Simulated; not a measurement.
Worked example: zone-centre phonon calculation of CsLuS₂ (R-3m, 4 atoms in the cell).

Computed with LDA (PW92), default PAW files made with PBE (plane waves).

```
CELL_PARAMETERS angstrom
      1.98803     1.14779     8.02099
     -1.98803     1.14779     8.02099
      0.00000    -2.29558     8.02099
ATOMIC_POSITIONS crystal
  Cs 0.00000 0.00000 0.00000
  Lu 0.50000 0.50000 0.50000
  S  0.77409 0.77409 0.77409
  S  0.22591 0.22591 0.22591
```

Reference input (self-consistent single point, DFT, LDA (PW92), plane waves, default PAW files made with PBE): basis.ecutwfc = 30.9 Ry; kpoints.mp_grid.grid = 7 7 7; hamiltonian.xc = lda; hamiltonian.pseudopotentials = {kind: paw} (the program's default PAW files); scf.occupations.method = fixed. This run's input differs from it in these lines:

Input:
```diff
@@ -14,3 +14,3 @@
 kpoints:
-  mp_grid: { grid: [7, 7, 7] }
+  mp_grid: { grid: [5, 5, 5] }
 hamiltonian:
@@ -20,6 +20,6 @@
   occupations: { method: fixed }
-output:
-  forces: true
-  eigenvalues: true
-  stress: true
+phonons:
+  method: dfpt
+  dielectric: true
+  rigid_motions: translations
```

Output, abridged:

```
SCF iter   1: F=—  HF=-21744.428086 eV  |F-HF|=—  |Δ(HF+E_count)|=         —  Δρ=5.50e-3  dr2=4.54e-2  ethr=1.77e-3  ⟨swp⟩=5.8  Hψ=4651  notcnv=0  defer=94
all-band conjugate gradients solve this SCF's bands
preconditioner: auto → Resta (q_TF=auto, 2.360 Å⁻¹)
SCF iter   2: F=—  HF=-21744.415964 eV  |F-HF|=—  |Δ(HF+E_count)|=   1.21e-2  Δρ=2.87e-3  dr2=9.13e-3  ethr=9.86e-5  ⟨swp⟩=3.1  Hψ=2437  notcnv=0  defer=117
   [... lines left out ...]
SCF iter   8: F=—  HF=-21744.413537 eV  |F-HF|=—  |Δ(HF+E_count)|=   9.94e-9  Δρ=4.35e-6  dr2=2.41e-8  ethr=8.02e-10  ⟨swp⟩=2.0  Hψ=1933  notcnv=0  defer=41
SCF iter   9: F=—  HF=-21744.413537 eV  |F-HF|=—  |Δ(HF+E_count)|=   4.87e-9  Δρ=9.96e-7  dr2=1.75e-9  ethr=5.23e-11  ⟨swp⟩=2.1  Hψ=1947  notcnv=0  defer=41
SCF iter  10: F=—  HF=-21744.413537 eV  |F-HF|=—  |Δ(HF+E_count)|=  8.37e-11  Δρ=2.70e-7  dr2=1.16e-10  ethr=3.81e-12  ⟨swp⟩=2.1  Hψ=1938  notcnv=0  defer=41
SCF iter  11: F=-21744.413537 eV  HF=-21744.413537 eV  |F-HF|=3.64e-12  |Δ(HF+E_count)|=  1.46e-11  Δρ=9.11e-8  dr2=1.60e-11  ethr=1.00e-12  ⟨swp⟩=17.1  Hψ=10423  notcnv=0
SCF 1 converged in 11 iterations: F = -21744.413537 eV  dr2 = 1.60e-11
DFPT response loops at Γ: preconditioner auto → Resta (q_TF=auto, 2.360 Å⁻¹)  ε∞=5.6 (no band partly filled) …
── the response to a field inside a basis, on 10×10×10 k-points: an SCF that follows is theirs, and a resumed run solves both again ──
Crystal: 4 atoms, lattice volume = 109.816 Å³
Bands: 24, of which v1, the nominal top of the filled ones, is band 23 counted from 1 (22 counted from 0)
k-points: 110 of 1000
Initial density: handed on by an earlier stage of this run
Initial wavefunctions: pseudopotential atomic-orbital guess (no wavefunctions were taken with the density)
Eigensolver: Dense (110 Hₖ)
   [... lines left out ...]
WARN: field response: ε∞ stands inside a basis, on 10×10×10 points …
Free energy (F): -21744.413537 eV
Fermi energy:    7.466671 eV
   [... lines left out ...]
         88.51      1             1.9130
   [... 5 lines left out ...]
  optical modes at Γ + LO–TO along q̂ = [0.0000, 0.0000, 1.0000]:
      ω (cm⁻¹)  modes    IR ((D/Å)²/amu)
         50.98      2             0.0461
        111.68      1             0.6938
        157.73      2            26.3657
        206.90      2             0.0000
        268.70      1             0.0000
        273.84      1             7.0332
```

The ground state converged in 11 iterations; with a second SCF, the run took 16 in all.

Summary of the result:
- Free energy E − TS (on the zero of these files) = -21744.4135 eV
- Top of the valence band (on the code's own zero) = 7.47 eV
- Gap on the k-point mesh = 1.90 eV
- Zone-centre frequencies (cm⁻¹; negative means imaginary) = 0, 0, 0, 51, 51, 89, 158, 158, 207, 207, 222, 269
- ε∞, solved on 10×10×10 k-points inside a basis spanned on the 5×5×5 mesh (xx, yy, zz) = 5.66, 5.66, 4.94
- Born charges, solved in the same way (mean of the diagonal, e) = Cs 1.50, Lu 3.50, S -2.50, S -2.50

The starting cell comes from a database of computed structures (which also holds hypothetical and non-ambient phases and stackings), without a prior relaxation at this level. Its lattice was rescaled by up to half a per cent. Spin-orbit coupling is off. The frequencies listed for the zone centre hold no LO-TO term.

Cost on one core of a shared machine: roughly 7 min.
